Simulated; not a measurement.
For BN (R3m, No. 160; start mp-13150; layered rhombohedral BN, three flat sheets along c), PBE (plane waves, PAW) gives:

| Quantity | Result |
|---|---|
| equilibrium lattice constant a | 2.512 Å |
| lattice parameter c | 12.787 Å |

**Question.** What does HSE06 (plane waves, PAW) give for the same quantities?

**Answer.** 
- lattice constant a: 2.495 Å (shrinks by 0.7 %)
- lattice parameter c: 12.139 Å (shrinks by 5.1 %)

Changes are worked out from the printed values.

Unless a cell is named, each level is at its own relaxed cell (PBE 11.65, HSE06 10.91 Å³/atom).

Caveats: neither level includes a dispersion correction, so the van der Waals binding between the sheets is missing and c comes out much too long at both; its change says little about real BN. The relaxation could not lower the start's symmetry, so the cell can be a saddle point above a distorted one (PBE, HSE06). The program's density-functional and Hartree–Fock values are scalar-relativistic unless marked +SOC, with PAW data made under PBE.

The start named mp-… is a Materials Project structure.
